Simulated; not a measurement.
Consider a (001) superlattice of 1 unit cells of SrTiO3 and 4 of KTaO3 (both in the cubic perovskite type), in-plane lattice that of KTaO3; the cell holds Sr1O15Ti1K4Ta4 (untilted, as the cell's symmetry holds it, where a distortion can lie lower).

The numbers are results of PBE (plane waves to 420 eV, PAW), not measurements. Spin–orbit coupling is left out; the runs are not spin-polarised. Its k-point mesh 9×9×2, Fermi–Dirac width 0.05 eV.

Task: Predict its period.

Result: 
* **period**: 20.05 Å
* **in-plane lattice vector**: 4.025 Å
* **strain of bulk SrTiO3 held on this lattice, in plane and along the normal**: +2.24 %, then -1.30 %
